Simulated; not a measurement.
For WS2 (R3m, No. 160, 3 atoms in the cell; start mp-9813; the layered 3R polytype; the common 2H polytype has another space group), PBEsol (PAW) gives:

| Item | Result |
|---|---|
| lattice parameter a | 3.147 Å |
| lattice parameter c | 19.135 Å |

Question: What does r²SCAN (PAW) give for the same quantities?

Answer: 
- lattice constant a: 3.182 Å (rises by 1.1 %)
- lattice parameter c: 19.665 Å (grows by 2.8 %)

Changes are worked out from the printed values. Neither level has a dispersion correction, and van der Waals forces hold the layers together, so c depends strongly on the functional and can come out too long.

Unless a cell is named, each level is at its own relaxed cell (PBEsol 18.24, r²SCAN 19.16 Å³/atom).

Levels without +SOC leave out spin–orbit coupling, which shifts energies and cells of such heavy elements.

The crystal itself was run without spin with PBEsol, r²SCAN; a magnetic state was not tried in these runs.

Caveats: the relaxation could not lower the start's symmetry, so the cell can be a saddle point above a distorted one (PBEsol, r²SCAN). The program's density-functional and Hartree–Fock values are scalar-relativistic unless marked +SOC, with PAW data made under PBE.

A start named mp-… is a Materials Project structure, which need not be a measured phase.
